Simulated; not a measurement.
# Mo: alloy series

Base system: Mo in the bcc (W type) structure (space group Im-3m, No. 229; a = 3.1296 Å).

The other end (x = 1) is Pb in the bcc (W type) structure (space group Im-3m, No. 229; a model cell, its experimental status unchecked): 30.01 Å³/atom, gap zero; this end may not be an ambient phase.

Pb replaces a fraction x of Mo in hypothetical cells (MoPb2 lies 0.58 eV/atom above the two ends with PBEsol); each row is one arrangement (x, atoms in the cell, starting space group or random), fully relaxed.

Levels (PAW): PBEsol (420 eV, no spin-orbit coupling); r2SCAN (500 eV, without spin-orbit coupling).

Pressures by level, all at the geometries relaxed with PBEsol:

| case | PBEsol | r2SCAN |
|---|---|---|
| base | 0.0 GPa | 5.7 GPa |
| x(Pb) = 0.25, 4 atoms, P4/mmm | 0.0 GPa | 4.1 GPa |
| x(Pb) = 0.333, 3 atoms, I4/mmm | 0.0 GPa | 3.8 GPa |
| x(Pb) = 0.667, 3 atoms, I4/mmm | 0.0 GPa | 2.6 GPa |
| x(Pb) = 0.75, 4 atoms, P2/m | 0.0 GPa | 2.4 GPa |

Single points use the geometry relaxed with PBEsol. Their cutoffs differ, which shifts pressures a little. Each cell is one ordered arrangement of few atoms, which overstates ordering effects compared with a random alloy. With Pb present, leaving out spin-orbit coupling can shift the pressures. Stability against distortions was not tested. All final runs are without spin polarisation. Mo3Pb, MoPb2 and MoPb3 have a high density of states at the Fermi level and may be magnetic at this level. This is not the structure that Pb has at room temperature and ambient pressure.
